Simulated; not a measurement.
System: BaAl4 (I4/mmm, No. 139). Method: r²SCAN (PAW).

Run with plane-wave cutoff 560 eV, 18×18×18 k mesh, Fermi–Dirac smearing 0.05 eV, scalar-relativistic PAW data made under PBE.

Shape and atoms are relaxed at each volume.

Pressure at four volumes; x = ln(V/23.625 Å³). One pressure is withheld.

```csv
V (Å³/atom),x,P (GPa)
22.680,-0.0408,2.42
23.625,0.0000,0.01
24.097,0.0198,-1.03
24.570,0.0392,?
```

Question: Pass a parabola P(x) through the three rows shown, estimate the bulk modulus and its pressure derivative near zero pressure, and predict the withheld pressure.

Answer: Slopes between the rows: (0.01 − (2.42))/(0.0000 − (-0.0408)) = -59.07 and (-1.03 − (0.01))/(0.0198 − (0.0000)) = -52.53 GPa. Their difference over the span 0.0606 is c = 6.54/0.0606 = 107.9 GPa, so P(x) = 2.42 + (-59.07)(x − (-0.0408)) + 107.9 (x − (-0.0408))(x − (0.0000)). At the middle row B = −dP/dx = −[-59.07 + 107.9 × 0.0408] = 54.7 GPa, and B′ = dB/dP = 2c/B = 3.9. At x = 0.0392 the parabola gives -1.97 GPa; the run gives -1.96 GPa. The Birch–Murnaghan fit to the energies at all volumes has B0 = 54.4 GPa and B′ = 4.1.

Note: the bulk modulus comes from volumes at which shape and atoms were relaxed.

Spin–orbit coupling is not included.

The program is an electronic-structure code.
